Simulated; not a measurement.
Starting geometry of a relaxation of a model of partly ordered Al32O48 on bcc W (110), as a machine-learned potential (CHGNet) left it. It is a model cell: composition and starting density were chosen by hand.

```xyz
128
Lattice="9.5529 0.0000 0.0000 0.0000 9.0065 0.0000 0.0000 0.0000 19.7246" Properties=species:S:1:pos:R:3 pbc="T T T"
W      1.5760     0.0970     0.4380
W      0.0084     2.3024     0.4728
W      1.5955     4.5274     0.4801
W      0.0056     6.8494     0.4654
W      4.8092     0.0615     0.4559
W      3.2086     2.3087     0.3633
W      4.7951     4.5460     0.4399
W      3.1820     6.8320     0.3573
W      7.9727     0.0565     0.4448
W      6.3964     2.2855     0.3573
W      7.9605     4.5897     0.2077
W      6.3870     6.8241     0.4651
W      0.0131     0.0491     2.5917
W      1.6258     2.3068     2.5766
W      9.5293     4.5613     2.5434
W      1.6052     6.8078     2.5794
W      3.1856     0.0468     2.5513
W      4.7969     2.3060     2.5272
W      3.2030     4.5627     2.5633
W      4.7727     6.8026     2.5697
W      6.3881     0.0520     2.5868
W      7.9493     2.3144     2.5497
W      6.4048     4.5537     2.5225
W      7.9824     6.8006     2.5954
W      1.6228     0.0488     4.8170
W      0.0116     2.3027     4.8100
W      1.6053     4.5527     4.8033
W      0.0425     6.7996     4.8931
W      4.7783     0.0461     4.8012
W      3.2102     2.2982     4.8213
W      4.8021     4.5467     4.7952
W      3.1735     6.8002     4.8576
W      7.9675     0.0389     4.8359
W      6.3776     2.2946     4.8157
W      7.9556     4.5424     4.8088
W      6.3828     6.7942     4.8331
W      0.0349     0.0706     6.9293
W      1.6099     2.3135     7.0051
W      0.0078     4.5135     6.9014
W      1.6513     6.8316     7.1494
W      3.2172     0.0537     6.9722
W      4.8031     2.2897     6.9797
W      3.2146     4.5435     6.9305
W      4.7869     6.7905     6.9693
W      6.3390     0.0497     6.9494
W      7.9534     2.2742     7.0124
W      6.3490     4.5126     6.9608
W      7.9589     6.7406     7.0432
Al     4.8433     6.8375    11.9895
Al     2.2573     5.5296    13.0060
Al     1.6090     2.3160    17.0096
Al     8.1096     8.6013     9.1650
Al     0.3036     8.2284    16.4901
Al     9.5056     2.6395    14.5694
Al     4.7637     8.4695     9.5261
Al     6.3028     1.0092    11.4457
Al     7.9477     7.4362    12.4613
Al     1.6842     0.9271     9.2925
Al     6.9173     2.7941     9.4541
Al     1.2815     7.5046    10.9761
Al     9.4307     4.6218    16.9380
Al     3.2363     5.0007    17.5775
Al     2.8392     8.2702    17.1301
Al     1.4976     4.9281     9.1827
Al     4.6931     1.6374    16.8252
Al     9.4152     0.9819    11.6361
Al     9.4140     3.5046    11.4297
Al     6.1978     2.2702    14.4164
Al     7.8748     8.9762    14.7941
Al     3.1080     2.6922    14.1771
Al     2.6283     3.1896    11.1978
Al     4.6633     8.4247    14.7040
Al     8.0044     5.6408    10.5333
Al     7.9146     1.6325    16.9854
Al     1.5792     8.2418    14.0708
Al     3.2328     0.3481    12.1136
Al     4.7713     5.1677    14.8027
Al     6.3495     4.1373    12.4721
Al     4.8221     4.9849    10.0045
Al     9.1727     6.0626    14.7583
O      3.1952     0.0557    13.9259
O      6.2838     2.0508    17.3360
O      9.3893     2.5999    17.0296
O      6.6523     6.5675    11.7266
O      4.8069     4.8550    11.8345
O      1.6352     4.2939    17.1686
O      1.4366     0.4191    17.4023
O      6.1520     4.2088    14.2604
O      7.8862     0.1839    12.3347
O      1.6653     2.3539    15.1330
O      4.9506     8.7541    11.9830
O      2.8780     6.8696    12.0105
O      0.0062     2.3311    12.8370
O      3.2564     2.1559    12.4678
O      5.4799     2.1383    10.2316
O      7.8829     1.9547    15.0525
O      4.3556     8.8909    16.4668
O      3.2225     4.5007    14.0895
O      3.2932     2.3382    17.5851
O      4.6640     6.7657    10.0608
O      9.2063     4.3411    15.0694
O      4.5409     5.0101    16.4782
O      1.5121     4.3269    11.9934
O      9.3495     6.4612    16.4646
O      6.2279     2.3399    12.6575
O      8.2364     2.1423    10.6099
O      1.9753     7.6742    15.7512
O      7.9199     7.1892    14.2087
O      6.5739     4.5737     9.7772
O      8.1540     8.9147    16.6618
O      3.0629     6.7493    17.9628
O      3.0553     0.1146    10.2655
O      6.1480     0.3383    14.5747
O      0.1346     0.0487    14.7462
O      1.2716     2.1995    10.5824
O      1.0198     6.4929    13.7911
O      0.1817     8.9370    10.1074
O      1.3297     8.8980    12.2863
O      8.0208     4.4859    12.0199
O      3.1685     4.2413     9.8745
O      9.2491     6.7823    11.4813
O      4.8129     6.7854    14.0028
O      4.5406     2.2853    15.1357
O      8.0007     6.8076     9.1496
O      6.5237     8.8903     9.9508
O      9.4400     4.5583     9.9309
O      1.6306     6.7037     9.4154
O      8.0090     4.6588    17.9632
```

Method: PBE, scalar-relativistic without spin-orbit coupling (plane waves to 420 eV, PAW). Sampling: a 2×2×1 Γ-centred mesh; Fermi-Dirac width 0.1 eV; no spin polarisation. The cell may change along c alone.

Cut-offs for bonds: W-W 3.04 Å, W-Al 2.85 Å, W-O 2.51 Å, Al-Al 2.66 Å, Al-O 2.30 Å, O-O 1.58 Å. Two cations that share two anions don't count as bonded, nor two that share one unless they lie closer than W-W 2.95 Å, W-Al 2.77 Å, Al-Al 2.59 Å.

**Question.** What does the relaxation do?

**Answer.** The energy falls by 32 meV/atom in 14 steps, and the largest force component goes from 3.00 to 0.014 eV/Å. The run converged. The volume changes by -0.8 %, to 1683.5 Å³ (the energy change holds a step of up to some meV/atom where a fresh plane-wave basis is taken at the new cell). Stress components of up to 4.2 GPa stay. Mean coordination at one set of cut-offs (metal atoms count anions alone where O, N, F or Cl are present; crystal and film together): W 0.10 to 0.21, Al 4.34 to 4.41, O 3.00 to 3.15.

**Question.** How do the atoms move (Å, apart from the cell's own change and a common shift)?

**Answer.** 
| atom | dx | dy | dz |
|---|---|---|---|
| O83 | 0.04 | -0.03 | 0.53 |
| O86 | 0.04 | -0.01 | 0.40 |
| O125 | -0.02 | 0.12 | -0.33 |
| O109 | -0.01 | 0.03 | -0.35 |
| O91 | -0.02 | 0.01 | -0.33 |
| O87 | 0.05 | -0.04 | 0.32 |
| O82 | -0.02 | 0.06 | 0.32 |
| Al74 | 0.01 | 0.01 | 0.31 |
| Al79 | -0.04 | 0.01 | -0.28 |
| O107 | 0.08 | 0.22 | 0.13 |
| O96 | 0.01 | 0.04 | 0.25 |
| W2 | -0.08 | 0.00 | -0.25 |
| Al63 | 0.14 | 0.02 | 0.21 |
| O100 | 0.00 | 0.02 | -0.24 |
| Al61 | 0.06 | 0.09 | 0.21 |
| Al51 | 0.02 | 0.01 | 0.24 |
| Al69 | 0.02 | -0.06 | 0.23 |
| Al62 | 0.15 | -0.07 | 0.16 |
| O101 | 0.10 | 0.00 | 0.21 |
| W1 | -0.04 | -0.02 | -0.23 |
| O119 | -0.10 | -0.07 | -0.20 |
| O110 | 0.05 | 0.00 | 0.22 |
| O126 | -0.05 | -0.03 | -0.21 |
| O85 | 0.03 | -0.02 | -0.22 |
| O104 | 0.13 | 0.04 | 0.17 |
| W10 | -0.07 | -0.03 | -0.18 |
| O90 | -0.01 | 0.01 | 0.20 |
| Al53 | 0.08 | 0.05 | 0.17 |
| O120 | -0.07 | -0.03 | -0.17 |
| W3 | -0.04 | 0.00 | -0.18 |
| Al55 | -0.10 | 0.12 | 0.07 |
| O99 | 0.04 | -0.03 | 0.17 |
| Al49 | 0.01 | -0.05 | -0.16 |
| O116 | 0.10 | 0.03 | 0.13 |
| W47 | 0.05 | 0.02 | 0.15 |
| Al80 | 0.09 | 0.00 | 0.13 |
| O97 | 0.11 | 0.01 | 0.11 |
| Al78 | -0.07 | -0.11 | -0.09 |
| W11 | -0.07 | 0.00 | -0.14 |
| O112 | -0.14 | 0.03 | -0.04 |
| Al56 | 0.09 | 0.03 | -0.11 |
| O106 | -0.12 | -0.07 | -0.06 |
| Al58 | -0.14 | 0.03 | -0.01 |
| O103 | -0.03 | 0.07 | -0.12 |
| Al67 | -0.04 | -0.03 | -0.13 |
| W6 | 0.04 | -0.01 | -0.13 |
| Al59 | -0.05 | -0.04 | -0.12 |
| O89 | -0.01 | -0.07 | -0.12 |
| O128 | -0.12 | 0.00 | -0.03 |
| W8 | 0.01 | -0.01 | -0.13 |
| O114 | 0.00 | 0.02 | 0.13 |
| Al75 | 0.04 | 0.06 | 0.10 |
| W45 | 0.02 | 0.01 | 0.11 |
| W44 | -0.04 | 0.00 | 0.11 |
| W9 | -0.04 | -0.03 | -0.10 |
| W28 | -0.02 | -0.01 | -0.11 |
| Al65 | 0.04 | 0.02 | 0.10 |
| W39 | -0.04 | -0.01 | 0.10 |
| O95 | -0.08 | 0.07 | -0.03 |
| W43 | -0.01 | -0.03 | 0.10 |
| W14 | -0.03 | -0.01 | -0.10 |
| W46 | 0.07 | -0.02 | -0.08 |
| O108 | 0.06 | -0.04 | 0.08 |
| W26 | 0.00 | 0.01 | -0.10 |
| Al52 | 0.09 | 0.05 | 0.00 |
| O84 | 0.02 | 0.05 | -0.09 |
| O111 | -0.05 | -0.09 | 0.00 |
| O123 | 0.05 | -0.01 | 0.09 |
| W13 | -0.03 | 0.01 | -0.09 |
| O81 | 0.09 | -0.03 | -0.02 |
| W4 | -0.04 | -0.04 | -0.08 |
| Al73 | -0.03 | 0.03 | -0.09 |
| O93 | -0.07 | 0.05 | 0.04 |
| O105 | 0.01 | -0.09 | 0.01 |
| Al70 | 0.01 | -0.02 | 0.09 |
| Al72 | 0.05 | -0.02 | 0.07 |
| W12 | -0.05 | -0.02 | -0.07 |
| W5 | -0.03 | -0.04 | -0.07 |
| W25 | -0.01 | -0.02 | -0.08 |
| O127 | -0.02 | 0.03 | -0.07 |
| O92 | 0.02 | -0.01 | -0.08 |
| W38 | -0.02 | -0.02 | -0.08 |
| O113 | 0.07 | -0.03 | 0.03 |
| W24 | -0.03 | -0.04 | -0.06 |
| W33 | -0.01 | -0.03 | -0.07 |
| O124 | 0.02 | 0.05 | -0.05 |
| O88 | 0.00 | -0.03 | -0.07 |
| W48 | 0.03 | 0.04 | 0.06 |
| W22 | 0.00 | 0.01 | -0.07 |
| W16 | -0.02 | 0.00 | -0.07 |
| Al64 | 0.00 | 0.05 | 0.05 |
| Al54 | -0.01 | 0.01 | 0.07 |
| Al66 | 0.00 | -0.02 | 0.07 |
| O121 | 0.03 | -0.06 | 0.01 |
| O102 | 0.01 | -0.07 | 0.01 |
| O118 | -0.02 | 0.00 | 0.06 |
| W23 | -0.04 | -0.03 | 0.05 |
| W30 | -0.02 | 0.01 | -0.06 |
| O98 | 0.02 | -0.03 | -0.06 |
| Al57 | 0.01 | -0.05 | 0.04 |
| W19 | -0.04 | -0.01 | -0.05 |
| O115 | -0.04 | 0.04 | -0.01 |
| Al68 | 0.05 | -0.01 | 0.02 |
| O94 | -0.04 | 0.01 | 0.03 |
| W37 | 0.03 | -0.01 | -0.05 |
| W40 | -0.04 | 0.03 | 0.02 |
| W17 | -0.01 | -0.01 | -0.05 |
| W15 | 0.02 | -0.03 | -0.03 |
| W21 | -0.02 | 0.00 | -0.04 |
| W42 | -0.01 | 0.01 | 0.04 |
| Al71 | 0.03 | 0.03 | -0.02 |
| W31 | -0.03 | 0.00 | 0.03 |
| Al60 | 0.00 | 0.03 | -0.03 |
| Al76 | -0.02 | 0.01 | -0.02 |
| Al50 | -0.01 | 0.01 | -0.03 |
| O122 | 0.03 | 0.00 | 0.00 |
| W41 | -0.02 | 0.01 | 0.02 |
| W36 | -0.03 | 0.00 | 0.01 |
| W18 | -0.01 | -0.02 | 0.01 |
| W32 | 0.01 | -0.01 | -0.02 |
| W20 | 0.01 | 0.00 | 0.02 |
| Al77 | 0.02 | -0.01 | -0.01 |
| W27 | -0.02 | 0.01 | -0.01 |
| W34 | -0.01 | 0.00 | -0.01 |
| W29 | 0.00 | -0.01 | 0.01 |
| O117 | 0.01 | 0.01 | 0.00 |
| W35 | 0.00 | 0.01 | 0.00 |
| W7 | 0.00 | 0.00 | 0.00 |
